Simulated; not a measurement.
## ZrS2: response to strain

Consider ZrS2 in the CdI2 type structure (space group P-3m1, No. 164; a = 3.6348 Å, c = 5.7196 Å; layered, stacked along the Cartesian z axis). Axes: x lies along a and z along c of the hexagonal cell.

Strains are applied to the cell and any free atomic positions relax; under biaxial strain the out-of-plane vector relaxes too.

Method: PBE-D3(BJ) (PAW, spin-orbit coupling left out).

```tsv
biaxial strain, plane normal [001], relaxed out of plane (%)	out-of-plane strain (%)
-3	1.03
-2.5	0.88
-2	0.72
-1	0.37
-0.5	?
0	0.00
```

Fit ε⊥ = −νε + γε² (strains in %) to the rows shown and predict the withheld row.

Least squares on the printed values gives ν = 0.39 (the biaxial Poisson response) and γ = -0.015 (largest residual 0.00 %); this predicts 0.19 %, and the run gives 0.19 %, in agreement.

Whether these cells are dynamically stable was not tested.
